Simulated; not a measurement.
**TaN: response to strain**

Start from TaN (space group P-6m2, No. 187; a = 2.950 Å, c = 2.898 Å). Axes: x lies along a and z along c of the hexagonal cell.

Strains are applied to the cell and any free atomic positions relax; under biaxial strain the out-of-plane vector relaxes too; under stress the whole cell relaxes.

The values are results of plane-wave PAW DFT at the PBE level (unnamed code 420 eV), no spin-orbit coupling, earlier PAW set, not measurements.

Notes on the quantities. energy relative to the base: free energy F.

```json
[
 {"change": "base", "volume per atom": "10.92 Å³", "energy relative to the base": "0 meV/atom", "space group": "P-6m2 (No. 187)"},
 {"change": "biaxial strain +0.85 %, plane normal [001], relaxed out of plane", "volume per atom": "11.07 Å³", "energy relative to the base": "–", "space group": "P-6m2 (No. 187)"},
 {"change": "isotropic strain −1.81 %", "volume per atom": "10.34 Å³", "energy relative to the base": "+36 meV/atom", "space group": "P-6m2 (No. 187)"},
 {"change": "isotropic strain +4.89 %", "volume per atom": "12.60 Å³", "energy relative to the base": "+0.211 eV/atom", "space group": "P-6m2 (No. 187)"},
 {"change": "uniaxial strain ε_xx = −1.84 %", "volume per atom": "10.72 Å³", "energy relative to the base": "+7.6 meV/atom", "space group": "Amm2 (No. 38)"},
 {"change": "uniaxial strain ε_zz = +3.29 %", "volume per atom": "11.28 Å³", "energy relative to the base": "+28 meV/atom", "space group": "P-6m2 (No. 187)"},
 {"change": "uniaxial stress, 5 GPa tension along z", "volume per atom": "10.97 Å³", "energy relative to the base": "+1.2 meV/atom", "space group": "P-6m2 (No. 187)"},
 {"change": "uniaxial stress, 1 GPa tension along x", "volume per atom": "10.93 Å³", "energy relative to the base": "+0.1 meV/atom", "space group": "Amm2 (No. 38)"},
 {"change": "tensor shear ε_xy = +0.30 %", "volume per atom": "10.92 Å³", "energy relative to the base": "+0.3 meV/atom", "space group": "Pm (No. 6)"},
 {"change": "uniaxial stress, 1 GPa compression along z", "volume per atom": "10.91 Å³", "energy relative to the base": "0.0 meV/atom", "space group": "P-6m2 (No. 187)"}
]
```

The mesh was chosen for an insulator and is coarse for the gapless case. Stability under load was not tested beyond the relaxation. The final runs are not spin-polarised. This is not the structure that TaN has at room temperature and ambient pressure.
